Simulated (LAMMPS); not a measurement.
Symmetric tilt boundaries about [11-2] in Al (fcc) at 0 K, each the lowest of many starting structures.

All values are model results, not measurements: classical force field (static), pair style eam/fs, file Al_mm.eam.fs (LAMMPS).

```
rotation (°)      energy   Σ  excess volume      plane
------------  ----------  --  -------------  ---------
63            0.540 J/m²  11         0.44 Å      (714)
102           0.405 J/m²   5         0.35 Å     (5-12)
123           0.528 J/m²  35         0.40 Å  (13 -5 4)
```
